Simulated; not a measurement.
# (CaSe)6/(NaBr)6 rock salt (001) superlattice on CaSe

A (001) superlattice of 6 layers of CaSe and 6 of NaBr (both in the rock salt type), in-plane lattice that of CaSe; the cell holds Ca6Se6Na6Br6. Offsets are the edge of NaBr less that of CaSe.

Calculation: PBE (plane waves to 420 eV, PAW). No spin–orbit coupling; PBE gaps are too small against experiment. Its k-point mesh 6×6×1, Fermi–Dirac width 0.01 eV.

The period is 36.15 Å and the in-plane lattice vector comes out as 4.213 Å. The strain of bulk NaBr held on this lattice, in plane and along the normal is -1.33 %, then +0.66 %. The PBE gap of the superlattice over the mesh and listed points off it is 2.19 eV and the valence offset, NaBr less CaSe (PBE) is -1.89 eV. The conduction offset, NaBr less CaSe (PBE) comes out as +0.14 eV and the alignment (PBE) comes out as type I (straddling).

```xyz
24
Lattice="4.2125 0.0000 0.0000 0.0000 4.2125 0.0000 0.0000 0.0000 36.1498" Properties=species:S:1:pos:R:3 pbc="T T T"
Ca     0.0000     0.0000     0.0343
Se     2.1063     2.1063    -0.0117
Ca     2.1063     2.1063     2.9687
Se     0.0000     0.0000     2.9832
Ca     0.0000     0.0000     5.9602
Se     2.1063     2.1063     5.9542
Ca     2.1063     2.1063     8.9323
Se     0.0000     0.0000     8.9383
Ca     0.0000     0.0000    11.9238
Se     2.1063     2.1063    11.9093
Ca     2.1063     2.1063    14.8582
Se     0.0000     0.0000    14.9042
Na     0.0000     0.0000    17.8723
Br     2.1063     2.1063    17.9374
Na     2.1063     2.1063    20.9758
Br     0.0000     0.0000    20.9546
Na     0.0000     0.0000    23.9963
Br     2.1063     2.1063    24.0042
Na     2.1063     2.1063    27.0460
Br     0.0000     0.0000    27.0381
Na     0.0000     0.0000    30.0665
Br     2.1063     2.1063    30.0877
Na     2.1063     2.1063    33.1700
Br     0.0000     0.0000    33.1049
```
